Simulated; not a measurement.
Start of a relaxation of (Ba,Sr)ZrS3 alloy cell BaSrZr2S6 (GdFeO3-type perovskite start), prepared with a machine-learned potential:

```yaml
crystal:
  lattice:
    - [0.00000, 0.00000, 6.94579]
    - [7.18742, 0.00000, 0.00000]
    - [0.00000, 9.97677, 0.00000]
  atoms:
    - { symbol: Ba, position: [0.01890, 0.05825, 0.25000] }
    - { symbol: Sr, position: [0.97802, 0.93022, 0.75000] }
    - { symbol: Sr, position: [0.52198, 0.43022, 0.75000] }
    - { symbol: Ba, position: [0.48110, 0.55825, 0.25000] }
    - { symbol: Zr, position: [0.49879, 0.99912, 0.99630] }
    - { symbol: Zr, position: [0.00121, 0.49912, 0.99630] }
    - { symbol: Zr, position: [0.00121, 0.49912, 0.50370] }
    - { symbol: Zr, position: [0.49879, 0.99912, 0.50370] }
    - { symbol: S, position: [0.57016, 0.98928, 0.25000] }
    - { symbol: S, position: [0.40586, 0.02494, 0.75000] }
    - { symbol: S, position: [0.09414, 0.52494, 0.75000] }
    - { symbol: S, position: [0.92984, 0.48928, 0.25000] }
    - { symbol: S, position: [0.79904, 0.20415, 0.95167] }
    - { symbol: S, position: [0.20066, 0.79539, 0.03374] }
    - { symbol: S, position: [0.29934, 0.29539, 0.03374] }
    - { symbol: S, position: [0.70096, 0.70415, 0.95167] }
    - { symbol: S, position: [0.70096, 0.70415, 0.54833] }
    - { symbol: S, position: [0.29934, 0.29539, 0.46626] }
    - { symbol: S, position: [0.20066, 0.79539, 0.46626] }
    - { symbol: S, position: [0.79904, 0.20415, 0.54833] }
```

Calculation: PBE (plane waves to 420 eV, PAW). Scalar-relativistic, without spin–orbit coupling. Its k-point mesh 3×3×2, Fermi–Dirac width 0.01 eV.

Held fixed: nothing of the cell; free forces relaxed under 0.03 eV/Å.

Question: What does it relax into, and how much energy is released?

Answer: The energy falls by 0.039 eV, and the end has space group Pmc2_1, which the start had and the run cannot lower.

```yaml
crystal:
  lattice:
    - [0.00000, 0.00000, 6.89706]
    - [7.17948, 0.00000, 0.00000]
    - [0.00000, 9.93911, 0.00000]
  atoms:
    - { symbol: Ba, position: [0.01759, 0.06242, 0.25000] }
    - { symbol: Sr, position: [0.98131, 0.92557, 0.75000] }
    - { symbol: Sr, position: [0.51869, 0.42557, 0.75000] }
    - { symbol: Ba, position: [0.48241, 0.56242, 0.25000] }
    - { symbol: Zr, position: [0.50087, 0.00604, 0.99681] }
    - { symbol: Zr, position: [0.99913, 0.50604, 0.99681] }
    - { symbol: Zr, position: [0.99913, 0.50604, 0.50319] }
    - { symbol: Zr, position: [0.50087, 0.00604, 0.50319] }
    - { symbol: S, position: [0.57031, 0.99291, 0.25000] }
    - { symbol: S, position: [0.40773, 0.01808, 0.75000] }
    - { symbol: S, position: [0.09227, 0.51808, 0.75000] }
    - { symbol: S, position: [0.92969, 0.49291, 0.25000] }
    - { symbol: S, position: [0.80274, 0.19864, 0.95084] }
    - { symbol: S, position: [0.20233, 0.79583, 0.03527] }
    - { symbol: S, position: [0.29767, 0.29583, 0.03527] }
    - { symbol: S, position: [0.69726, 0.69864, 0.95084] }
    - { symbol: S, position: [0.69726, 0.69864, 0.54916] }
    - { symbol: S, position: [0.29767, 0.29583, 0.46473] }
    - { symbol: S, position: [0.20233, 0.79583, 0.46473] }
    - { symbol: S, position: [0.80274, 0.19864, 0.54916] }
```
